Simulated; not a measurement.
Take ZrO2 in the fluorite structure (space group Fm-3m, No. 225; a = 5.1159 Å) as the base.

The other end (x = 1) is HfO2 in the fluorite structure (space group Fm-3m, No. 225): 11.04 Å³/atom, gap 3.75 eV; this end may not be an ambient phase.

Calculations: PBE (PAW, no spin-orbit coupling).

Base values:

| Item | Result |
|---|---|
| Band gap | 3.32 eV |
| Shortest interatomic distance | 2.215 Å |

Now apply this change: Hf replaces 75.0 % of the Zr, ordered in a cell of 12 atoms (symmetry I4/mmm), with cell and atoms relaxed within that symmetry.

Starting cell:

```
CELL_PARAMETERS angstrom
      0.00000    -5.10220     0.00000
      0.00000     0.00000    -5.10220
      5.10220     2.55110     2.55110
ATOMIC_POSITIONS crystal
  Hf 0.00000 0.00000 0.00000
  Zr 0.50000 0.50000 0.00000
  Hf 0.75000 0.25000 0.50000
  Hf 0.25000 0.75000 0.50000
  O  0.87500 0.87500 0.25000
  O  0.37500 0.37500 0.25000
  O  0.62500 0.12500 0.75000
  O  0.12500 0.62500 0.75000
  O  0.62500 0.62500 0.75000
  O  0.12500 0.12500 0.75000
  O  0.37500 0.87500 0.25000
  O  0.87500 0.37500 0.25000
```

Problem. What does the calculation give for the band gap, deviation of the volume from the linear and shortest interatomic distance after the change?

Solution. The band gap rises by 0.137 eV to 3.45 eV; the deviation of the volume from the linear (Vegard-type) interpolation comes out as 0.0 %; the shortest interatomic distance shrinks by 0.008 Å to 2.207 Å.

Each cell is one ordered arrangement of few atoms, which overstates ordering effects compared with a random alloy. With Hf present, leaving out spin-orbit coupling can change the band edges. No phonon test of stability was made, and symmetry holds back the oxygen shifts by which cubic ZrO2 and HfO2 turn tetragonal at low temperature, so the values are those of the undistorted fluorite forms. This is not the structure that ZrO2 has at room temperature and ambient pressure. This is not the structure that HfO2 has at room temperature and ambient pressure.
